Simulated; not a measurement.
Consider KF in the rock salt structure (space group Fm-3m, No. 225; a = 5.4207 Å). Axes: x, y, z lie along the cube axes.

Computed with PBE/PAW, spin-orbit coupling left out.

Strains are applied to the cell and any free atomic positions relax; under biaxial strain the out-of-plane vector relaxes too.

One change was made to it. Results:

```
quantity                                 base           after
-----------------------------  --------------  --------------
gap character                     direct at Γ     direct at Γ
shortest interatomic distance         2.710 Å         2.697 Å
electron mass                  0.55 mₑ (at Γ)  0.55 mₑ (at Γ)
band gap                              5.96 eV         6.03 eV
```

Task: Which of these changes matches the shifts?
(A) biaxial strain −1.25 %, plane normal [111], relaxed out of plane
(B) biaxial strain −2.08 %, plane normal [111], relaxed out of plane
(C) biaxial strain +2.08 %, plane normal [111], relaxed out of plane

Result: A, biaxial strain −1.25 %, plane normal [111], relaxed out of plane. For comparison, the band gap in the other runs: biaxial strain −2.08 %, plane normal [111], relaxed out of plane gives 6.07 eV; biaxial strain +2.08 %, plane normal [111], relaxed out of plane gives 5.81 eV.

Effective masses come from finite differences of ±0.01 Å⁻¹. Stability against distortions was not tested. k-point labels follow each cell's own Brillouin zone.
